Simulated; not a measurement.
Consider W-vacancy pair (W on one host Cu site, one Cu site vacant) in fcc Cu, neutral cell. Method: PBE, PAW (plane waves to 420 eV).

Settings: 32 host sites, the relaxed PBE lattice, a 2×2×2 k-point mesh shifted by half a step, smearing 0.10 eV, spin-restricted, no image-charge correction. Static, classical nuclei. Spin-orbit coupling is left out. Forms of the defect that were not tried may lie lower. The start lies 0.056 eV above the lowest site run (PBE).

Barriers: single points on a 4×4×4 k-point mesh shifted by half a step at the bands' geometries (they differ from the bands' own by up to 0.13 eV, and are uncertain by about as much).

Relaxed starting cell (atoms counted from 1):

```yaml
crystal:
  lattice:
    - [7.26000, 0.00000, 0.00000]
    - [0.00000, 7.26000, 0.00000]
    - [0.00000, 0.00000, 7.26000]
  atoms:
    - { symbol: W, position: [0.99908, 0.00668, 0.00922] }
    - { symbol: Cu, position: [0.99908, 0.00553, 0.49512] }
    - { symbol: Cu, position: [0.99904, 0.49291, 0.00743] }
    - { symbol: Cu, position: [0.99889, 0.49626, 0.49893] }
    - { symbol: Cu, position: [0.49872, 0.99929, 0.00184] }
    - { symbol: Cu, position: [0.49904, 0.99936, 0.50230] }
    - { symbol: Cu, position: [0.49906, 0.49990, 0.00176] }
    - { symbol: Cu, position: [0.49904, 0.49868, 0.50105] }
    - { symbol: Cu, position: [0.99896, 0.25263, 0.75128] }
    - { symbol: Cu, position: [0.99907, 0.74891, 0.25527] }
    - { symbol: Cu, position: [0.99890, 0.75073, 0.75295] }
    - { symbol: Cu, position: [0.49906, 0.25056, 0.25261] }
    - { symbol: Cu, position: [0.49888, 0.24943, 0.75035] }
    - { symbol: Cu, position: [0.49894, 0.74755, 0.25196] }
    - { symbol: Cu, position: [0.49899, 0.74902, 0.75140] }
    - { symbol: Cu, position: [0.25168, 0.00212, 0.25488] }
    - { symbol: Cu, position: [0.24895, 0.99989, 0.74890] }
    - { symbol: Cu, position: [0.24651, 0.49595, 0.25263] }
    - { symbol: Cu, position: [0.24856, 0.49820, 0.75045] }
    - { symbol: Cu, position: [0.74629, 0.00212, 0.25476] }
    - { symbol: Cu, position: [0.74896, 0.00004, 0.74902] }
    - { symbol: Cu, position: [0.75142, 0.49611, 0.25247] }
    - { symbol: Cu, position: [0.74959, 0.49802, 0.75039] }
    - { symbol: Cu, position: [0.25152, 0.25242, 0.00430] }
    - { symbol: Cu, position: [0.24718, 0.25018, 0.49901] }
    - { symbol: Cu, position: [0.24898, 0.74636, 0.00277] }
    - { symbol: Cu, position: [0.24853, 0.74777, 0.50021] }
    - { symbol: Cu, position: [0.74635, 0.25232, 0.00418] }
    - { symbol: Cu, position: [0.75078, 0.25015, 0.49885] }
    - { symbol: Cu, position: [0.74893, 0.74661, 0.00264] }
    - { symbol: Cu, position: [0.74943, 0.74797, 0.50006] }
```

End state 1 differs by these moves (Å; atoms that move under 0.08 Å are left out):

```json
[
 {"atom": "1", "element": "W", "Δx": "0.00", "Δy": "1.70", "Δz": "1.70"},
 {"atom": "2", "element": "Cu", "Δx": "0.00", "Δy": "-0.08", "Δz": "0.04"},
 {"atom": "3", "element": "Cu", "Δx": "0.00", "Δy": "0.04", "Δz": "-0.07"},
 {"atom": "9", "element": "Cu", "Δx": "0.00", "Δy": "-0.07", "Δz": "0.04"},
 {"atom": "10", "element": "Cu", "Δx": "0.00", "Δy": "0.04", "Δz": "-0.08"}
]
```

Question: What forward and backward barriers to end state 1 does PBE, PAW give?

Answer: forward 1.04 eV, backward 1.04 eV; at the saddle point atom 1 has neighbours 4 Cu at 2.47, 4 Cu at 2.77 Å. The saddle point's order was not checked, and it lies on a symmetry element of the cell, where a band can be held.

End state 2 differs by these moves (Å; atoms that move under 0.08 Å are left out):

```
atom  element    Δx     Δy    Δz
----  -------  ----  -----  ----
3          Cu  0.00  -1.73  1.77
```

Question: Predict the forward and backward barriers to end state 2 from PBE, PAW.

Answer: forward 0.61 eV, backward 0.67 eV; at the saddle point atom 3 has neighbours 4 Cu at 2.37, Cu at 2.79, 2 Cu at 2.80; W at 2.76 Å. The saddle point's order was not checked, and it lies on a symmetry element of the cell, where a band can be held.
